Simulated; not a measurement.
**SnO₂ (Pa-3, No. 205, 12 atoms in the cell; start mp-697; a measured phase of this formula has another space group): lattice constant a by level of theory**

No measured value is used here.

| level (code) | value (Å) |
|---|---|
| LDA | 5.068 |
| PBE | ___ |
| PBE-D4 | 5.137 |
| r²SCAN+rVV10 | 5.089 |

**Question.** Some entries are withheld; supply them.

**Answer.** 
- PBE, value (Å): 5.169

PBE, PBE-D4: the relaxation could not lower the start's symmetry, so the cell can be a saddle point above a distorted one. Cutoffs differ between the levels. The program's density-functional and Hartree–Fock values are scalar-relativistic unless marked +SOC, with PAW data made under PBE.

A start named mp-… is a Materials Project structure, which need not be a measured phase.
